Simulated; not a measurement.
Base system: InP in the wurtzite structure (space group P6_3mc, No. 186; a = 4.207 Å, c = 6.903 Å; a model cell, its experimental status unchecked).

The values are results of plane-wave PAW DFT at the PBE level (unnamed code 420 eV), no spin-orbit coupling, earlier PAW set, not measurements.

Carriers are added at fixed cell with a uniform background; the Fermi–Dirac width is that of 300 K.

One change was made to it. Results:

The Fermi level relative to the doped band's edge (positive inside the band; to 0.05 eV) is +1.50 eV; the gap between the host's bands falls by 0.07 eV (0.50 eV → 0.43 eV); the gap character stays direct at Γ.

**Question.** Which of these changes matches the shifts?
(A) holes 1.0×10^21 cm⁻³
(B) electrons 7.0×10^21 cm⁻³
(C) holes 2.0×10^21 cm⁻³
(D) holes 7.0×10^21 cm⁻³

**Answer.** B, electrons 7.0×10^21 cm⁻³. For comparison, the Fermi level from band edge in the other runs: holes 1.0×10^21 cm⁻³ gives +0.25 eV; holes 2.0×10^21 cm⁻³ gives +0.40 eV; holes 7.0×10^21 cm⁻³ gives +0.75 eV.

Carriers are added with a uniform compensating background; total energy and stress of such cells depend on the potential's zero and are not compared; many-body gap narrowing is missing at this level. Whether these cells are dynamically stable was not tested. This is not the structure that InP has at room temperature and ambient pressure.
